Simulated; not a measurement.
Start from SnS₂ in the CdI2 type structure (space group P-3m1, No. 164; a = 3.6609 Å, c = 5.9642 Å; layered, stacked along the Cartesian z axis).

The values are results of r2SCAN+rVV10, no SOC, not measurements.

Perturbation: electron doping at 3.0×10^21 cm⁻³ (0.208 per cell), with a uniform compensating background at fixed cell and a 300 K Fermi–Dirac width.

What does the calculation give for the Fermi level from band edge after the change?

The Fermi level relative to the doped band's edge (positive inside the band; to 0.05 eV) comes out as +0.40 eV.

What does the calculation give for the largest internal atomic displacement after the change?

The largest internal atomic displacement comes out as 0.015 Å.

Carriers are added with a uniform compensating background; total energy and stress of such cells depend on the potential's zero and are not compared; many-body gap narrowing is missing at this level. Whether these cells are dynamically stable was not tested.
